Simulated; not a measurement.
The starting structures come from a database of crystals and need not be the phases stable at ambient conditions.

By PBEsol, the system below comes out a metal.

Here is the system:

```
CuTi2
1.0
    2.92855     0.00000     0.00000
    0.00000     2.92855     0.00000
    1.46427    -1.46427     5.32384
Ti Cu
2 1
Cartesian
  1.46427   1.46427   1.71811
  2.92855   0.00000   3.60573
  0.00000   0.00000   0.00000
```

Space group of this cell: I4/mmm. The cell is taken as given; by PBEsol its mean pressure is -3.3 GPa.

The current flows along the normal of the first two printed cell vectors, the (001) plane of the conventional cell. No spin-orbit coupling; the value is a mean over 0.1 eV about the Fermi level.

Task: State the ballistic conductance per area according to PBEsol.

Result: 0.43 × 10¹⁵ S/m² for both spins.
